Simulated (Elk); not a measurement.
**Input and output of a self-consistent single point for ZrSe2 (P-3m1, 3 atoms in the cell) (Elk)**

Computed with Elk with PBE, all-electron FP-LAPW, Elk's shipped species files, default APW+lo basis.

This input was run:

```
tasks
  0

xctype
  20

rmtscf
  0.94

swidth
  0.00183747

maxscl
  100

avec
    7.0731131878   -0.0000001356    0.0000000000
   -3.5365564765    6.1254957723    0.0000000000
    0.0000000000    0.0000000000   11.8775938769

atoms
  2
  'Zr.in'
  1
  0.0000000000  0.0000000000  0.0000000000    0.0 0.0 0.0
  'Se.in'
  2
  0.6666666667  0.3333333333  0.7558800000    0.0 0.0 0.0
  0.3333333333  0.6666666667  0.2441200000    0.0 0.0 0.0

ngridk
  8 8 4
```

The program printed (abridged):

```
│ Elk code version 10.2.4 │

All units are atomic (Hartree, Bohr, etc.)

│ Ground-state run starting from atomic densities │

Lattice vectors :
   7.073113188     -0.1356000000E-06   0.000000000
  -3.536556476       6.125495772       0.000000000
   0.000000000       0.000000000       11.87759388

Unit cell volume      :    514.6124860
Brillouin zone volume :   0.4820135931

Muffin-tin inner radius fraction :   0.1000000000E-01

Nuclei treated as point charges

Species :    1 (Zr)
 parameters loaded from : Zr.in
 name : zirconium
 nuclear charge    :   -40.00000000
 electronic charge :    40.00000000
 atomic mass :    166291.1791
 muffin-tin radius :    2.444000000
 number of radial points in muffin-tin :    597
 atomic positions (lattice), magnetic fields (Cartesian) :
   1 :   0.00000000  0.00000000  0.00000000    0.00000000  0.00000000  0.00000000

Species :    2 (Se)
 parameters loaded from : Se.in
 name : selenium
 nuclear charge    :   -34.00000000
 electronic charge :    34.00000000
 atomic mass :    143935.2748
 muffin-tin radius :    2.256000000
 number of radial points in muffin-tin :    497
 atomic positions (lattice), magnetic fields (Cartesian) :
   1 :  -0.33333333  0.33333333 -0.24412000    0.00000000  0.00000000  0.00000000
   2 :   0.33333333 -0.33333333  0.24412000    0.00000000  0.00000000  0.00000000

Total number of atoms per unit cell :    3

Spin treatment :
 spin-unpolarised

Number of Bravais lattice symmetries :   24
Number of crystal symmetries         :   12
Crystal has inversion symmetry
Real symmetric eigensolver will be used

k-point grid :      8     8     4
k-point offset :    0.000000000       0.000000000       0.000000000
k-point set is reduced with full crystal symmetry group
Total number of k-points :       35

Muffin-tin radius times maximum |G+k| :    7.000000000
 using average radius
Maximum |G+k| for APW functions       :    3.018976423
Maximum (1/2)|G+k|²                   :    4.557109322
Maximum |G| for potential and density :    12.00000000
 potential will be trimmed for |G| > 2 gkmax
Constant for pseudocharge density :    7
Radial integration step length :    4

G-vector grid sizes :     28    28    48
Number of G-vectors :    15075

Maximum angular momentum used for
 APW functions                      :    8
 outer part of muffin-tin           :    6
 inner part of muffin-tin           :    1

Total nuclear charge    :   -108.0000000
Total core charge       :    64.00000000
Total valence charge    :    44.00000000
Total excess charge     :    0.000000000
Total electronic charge :    108.0000000

Effective Wigner radius, rₛ :    1.043892999

Number of empty states         :   12
Total number of valence states :   34
Total number of core states    :   64

Total number of local-orbitals :   43

Exchange-correlation functional :     20     0     0
 Perdew-Burke-Ernzerhof, Phys. Rev. Lett. 77, 3865 (1996)
 gradient requirement :    1
 generalised gradient approximation (GGA)

Smearing type :    3
 Fermi-Dirac
Smearing width :   0.1837470000E-02
Effective electronic temperature (K) :    580.2271348

Mixing type :    3
 Broyden mixing, J. Phys. A: Math. Gen. 17, L317 (1984)

Kohn-Sham potential initialised from atomic data

│ Self-consistent loop started │
│ Loop number : 1 │
 total energy                :     -8470.27130880
│ Loop number : 2 │
 total energy                :     -8470.19465510
RMS change in Kohn-Sham potential (target) :   0.1655800329     (  0.1000000000E-05)
Absolute change in total energy (target)   :   0.7665370970E-01 (  0.1000000000E-03)
│ Loop number : 3 │
 total energy                :     -8469.69153230
RMS change in Kohn-Sham potential (target) :   0.1568683592     (  0.1000000000E-05)
Absolute change in total energy (target)   :   0.5222862205     (  0.1000000000E-03)
│ Loop number : 4 │
 total energy                :     -8465.46210495
RMS change in Kohn-Sham potential (target) :   0.8208511177E-01 (  0.1000000000E-05)
Absolute change in total energy (target)   :    4.359998911     (  0.1000000000E-03)
│ Loop number : 5 │
 total energy                :     -8462.11114203
RMS change in Kohn-Sham potential (target) :   0.3598221894E-01 (  0.1000000000E-05)
Absolute change in total energy (target)   :    4.440962646     (  0.1000000000E-03)
│ Loop number : 6 │
 total energy                :     -8460.76390628
RMS change in Kohn-Sham potential (target) :   0.8179726731E-02 (  0.1000000000E-05)
Absolute change in total energy (target)   :    2.457476413     (  0.1000000000E-03)
│ Loop number : 7 │
 total energy                :     -8460.01168253
RMS change in Kohn-Sham potential (target) :   0.2571292924E-02 (  0.1000000000E-05)
Absolute change in total energy (target)   :    1.366592849     (  0.1000000000E-03)
│ Loop number : 8 │
 total energy                :     -8460.06632728
RMS change in Kohn-Sham potential (target) :   0.4846158011E-03 (  0.1000000000E-05)
Absolute change in total energy (target)   :   0.2870034638     (  0.1000000000E-03)
│ Loop number : 9 │
 total energy                :     -8460.06024474
RMS change in Kohn-Sham potential (target) :   0.2925616163E-03 (  0.1000000000E-05)
Absolute change in total energy (target)   :   0.7783340742E-01 (  0.1000000000E-03)
│ Loop number : 10 │
 total energy                :     -8460.06124054
RMS change in Kohn-Sham potential (target) :   0.5437374044E-04 (  0.1000000000E-05)
Absolute change in total energy (target)   :   0.1846254980E-01 (  0.1000000000E-03)
│ Loop number : 11 │
 total energy                :     -8460.06027750
RMS change in Kohn-Sham potential (target) :   0.2106697596E-04 (  0.1000000000E-05)
Absolute change in total energy (target)   :   0.5578679113E-02 (  0.1000000000E-03)
│ Loop number : 12 │
 total energy                :     -8460.05960855
RMS change in Kohn-Sham potential (target) :   0.1868084810E-05 (  0.1000000000E-05)
Absolute change in total energy (target)   :   0.2063615104E-02 (  0.1000000000E-03)
│ Loop number : 13 │
 total energy                :     -8460.05954434
RMS change in Kohn-Sham potential (target) :   0.1689460704E-05 (  0.1000000000E-05)
Absolute change in total energy (target)   :   0.5801139432E-03 (  0.1000000000E-03)
│ Loop number : 14 │
 total energy                :     -8460.05957780
RMS change in Kohn-Sham potential (target) :   0.2535752650E-06 (  0.1000000000E-05)
Absolute change in total energy (target)   :   0.1115741015E-03 (  0.1000000000E-03)
│ Loop number : 15 │
 total energy                :     -8460.05958089
RMS change in Kohn-Sham potential (target) :   0.1159785057E-06 (  0.1000000000E-05)
Absolute change in total energy (target)   :   0.2480259718E-04 (  0.1000000000E-03)
Convergence targets achieved

│ Loop number : 16 │

Energies :
 Fermi                       :     0.202390651296
 sum of eigenvalues          :     -4949.10511552
 electron kinetic            :      8695.48984378
 core electron kinetic       :      8210.00452905
 Coulomb                     :     -16864.8428602
 Coulomb potential           :     -13266.3154623
 nuclear-nuclear             :     -767.232557996
 electron-nuclear            :     -18928.9051421
 Hartree                     :      2831.29483992
 Madelung                    :     -10231.6851290
 xc potential                :     -378.279497038
 exchange                    :     -285.374511097
 correlation                 :     -5.33203613604
 electron entropic           :    -0.201032501276E-04
 total energy                :     -8460.05958373

Density of states at Fermi energy :    1.130309433
 (states/Hartree/unit cell)

Estimated indirect band gap :   0.1221692773E-01
 from k-point      1 to k-point     30
Estimated direct band gap   :   0.3949359953E-01
 at k-point      1

Charges :
 core                        :    64.00000000
 valence                     :    44.00000000
 interstitial                :    6.179900743
 muffin-tins (core leakage)
  species :    1 (Zr)
   atom    1                 :    37.52631748     (  0.8641622983E-05)
  species :    2 (Se)
   atom    1                 :    32.14689089     (  0.1507496404E-03)
   atom    2                 :    32.14689089     (  0.1507496404E-03)
 total in muffin-tins        :    101.8200993
 total calculated charge     :    107.9832946
 total charge                :    108.0000000
 error                       :   0.1670543230E-01

│ Self-consistent loop stopped │
```

The run converged in 16 iterations. The count includes the last loop, which Elk runs after its targets are met.

The starting cell comes from a database of computed structures (which also holds hypothetical and non-ambient phases and stackings), without a prior relaxation at this level. Its lattice was rescaled by a random factor within 2.5 % of one. Values depend on the basis (sphere radii, cutoffs, local orbitals), which need not be converged. The log's line on a gap gives a spacing of levels on this mesh, which the program prints for metals too.
